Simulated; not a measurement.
# Sb on the Sr site + O vacancy (Sb_Sr+V_O) in rock-salt SrO

All values below come from PBE, PAW (plane waves to 420 eV). Cell: 64 sites, 2×2×2 repeats of a cell of 8 atoms; final energies on a 2×2×2 shifted mesh. Sites at the start: the Sr site; O 2.60 Å away. Charged cells carry a point-charge image correction with potential alignment at far atoms. Dielectric constants: PBE linear response of the host. Host gap at this level: 3.33 eV. These values are not converged in cell size to better than tenths of an eV. Levels are measured in PBE's own, too narrow, gap. Spin–orbit coupling is left out, which matters for these heavy elements. Each state is the lowest found from its start.

Formation energies E_f are given with the Fermi level at the valence-band maximum. Chemical conditions: O-rich (Δμ(O) = 0.00 eV, Δμ(Sr) = -5.44 eV, Δμ(Sb) = -3.92 eV, bounded by SbO2 (C2/c); only phases computed here count, gases as isolated molecules at 0 K). Reference phases: O: O2 molecule in a box, Sb: rhombohedral Sb, Sr: fcc Sr.

The name describes the start; the neighbours show where the atoms ended.

Charges with a result: +2, +1, 0, −1. Others weren't obtained, and one of them could lie lower, also by skipping a charge.

| charge | moment (μB) | point group | largest move off a lattice site (Å) | neighbours of the last Sb atom of the defect at the end (Å) | image correction with alignment (eV) | E_f, O-rich (eV) |
|---|---|---|---|---|---|---|
| +2† | 1.0 | – | 0.35 | O 2.09, O 2.09, O 2.17, O 2.97, O 2.97 | 0.40 | – |
| +1 | not spin-polarised | Cs | 0.40 | O 2.18, O 2.18, O 3.01, O 3.01, O 3.24 | 0.08 | 5.18 |
| 0 | 1.0 | Cs | 0.49 | O 2.24, O 2.89, O 2.89, O 3.13 | 0.00 | 7.91 |
| −1 | not spin-polarised | C1 | 0.75 | O 2.24, O 3.00, Sr 3.15, O 3.15, Sr 3.24 | 0.12 | 10.61 |

† Not settled in this cell, so no level is given: charge +2: carriers not clearly localised.

Point groups are those of the whole cell at tolerances of 0.03 and 0.1 Å ("near" where only the looser one holds); none is given for unsettled states.

Transition levels above the valence-band maximum: ε(+1/0) = 2.74 eV; ε(0/−1) = 2.70 eV. With a charge missing or unsettled, these needn't be thermodynamic levels.

Flagged in the runs: a strain field that reaches the edge of the cell.

All states together cost roughly 5 core-hours.
